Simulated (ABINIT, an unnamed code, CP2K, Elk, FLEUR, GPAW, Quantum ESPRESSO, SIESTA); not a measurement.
BaGaSi (P-6m2, 3 atoms in the cell) computed with different codes at matched settings

Self-consistent single point, at a second geometry (lattice scaled by 0.98). First geometry:

```yaml
crystal:
  lattice:
    - [4.28357, 0.00000, 0.00000]
    - [-2.14178, 3.70968, 0.00000]
    - [0.00000, 0.00000, 5.23811]
  atoms:
    - { symbol: Ba, position: [0.00000, 0.00000, 0.00000] }
    - { symbol: Ga, position: [0.33333, 0.66667, 0.50000] }
    - { symbol: Si, position: [0.66667, 0.33333, 0.50000] }
```

Shared settings, as the unnamed code writes them: kpoints.mp_grid.grid = 7 7 5; scf.occupations.method = fermi_dirac; scf.occupations.width = 0.1 eV. Potentials and cutoffs stand in the table.

```tsv
code	model	ΔF from the first geometry (meV/atom)	pressure (GPa)	cutoff
unnamed code	PBEsol, PAW files made with PBE	-18.9	-0.45	default
FLEUR	PBEsol, all-electron FLAPW (FLEUR), scalar-relativistic valence	-17.3	–	Kmax 4.6 1/bohr
CP2K	PBEsol, GPW, DZVP-MOLOPT-SR-GTH basis, GTH-PBE potentials (GTH_POTENTIALS)	-10.2	0.68	grid 600 Ry
Quantum ESPRESSO	PBEsol, PseudoDojo standard norm-conserving (PBESOL) pseudopotentials	-18.9	-0.45	80 Ry
ABINIT	PBEsol, norm-conserving pseudopotentials (PseudoDojo nc-sr-04 PBEsol standard)	-18.9	-0.45	40 Ha
GPAW	PBEsol, GPAW PAW datasets PBEsol (made by gpaw-setup)	-10.5	0.52	550 eV
SIESTA	GGA PBEsol, numerical atomic orbitals DZP, PseudoDojo PBEsol standard norm-conserving potentials (rewritten from UPF to PSML)	32.5	5.01	grid 400 Ry
```

A dash marks a value that a program does not give, or that is left out as unsure.

The spread over the programs that give each value: ΔF from the first geometry within 51.4 meV/atom; pressure within 5.46 GPa.

CP2K and SIESTA use small atom-centred bases, whose incompleteness enters energy differences, pressures, forces and empty levels differently from a plane-wave cutoff. FLEUR treats all electrons, but the usual basis taken here (sphere radii, linearisation, local orbitals, empty states) was not tested for convergence, so its value is no reference for the others. The unnamed code's pressure is given at a fixed set of plane waves, as the other plane-wave codes print theirs. In the pressure, CP2K (by 1.13) and SIESTA (by 5.46) lie more than 1 GPa from the median of the plane-wave programs.

The starting cell comes from a database of computed structures (which also holds hypothetical and non-ambient phases and stackings), without a prior relaxation at this level. Its lattice was rescaled by a random factor within 2.5 % of one. For this run, on top of that: lattice scaled by 0.98.

Keys are those of the unnamed code.
